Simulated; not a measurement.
Take PtS₂ in the CdI2 type structure (space group P-3m1, No. 164; layered) as the base.

```yaml
crystal:
  lattice:
    - [3.55931, 0.00000, 0.00000]
    - [-1.77966, 3.08245, 0.00000]
    - [0.00000, 0.00000, 4.38472]
  atoms:
    - { symbol: Pt, position: [0.00000, 0.00000, 0.00000] }
    - { symbol: S, position: [0.66667, 0.33333, 0.27118] }
    - { symbol: S, position: [0.33333, 0.66667, 0.72882] }
```

Computed with PBEsol-D3(BJ), no spin-orbit coupling. This level pulls the layers of PtS₂ much too close together: c and c/a are well below those of the real crystal, and the base comes out without a gap, though real PtS₂ is a semiconductor.

Before the change:

```
Quantity               Value
-------------------  -------
c/a ratio              1.232
Lattice parameter a  3.559 Å
```

It is then changed as follows: every Pt is replaced by Bi; the structure is relaxed again.

Tabulated Pauling electronegativity and covalent radius: Pt 2.28, 1.36 Å; Bi 2.02, 1.48 Å.

Task: Predict the new c/a ratio and lattice parameter a.

Result: The c/a ratio shrinks by 0.086, from 1.232 to 1.146; the lattice parameter a grows by 0.478 Å (3.559 Å → 4.037 Å).

No phonon test of stability was made. As relaxed here, BiS2 is a hypothetical phase, not in the database extracts checked. All final runs are without spin polarisation. An odd electron count without spin: BiS2.
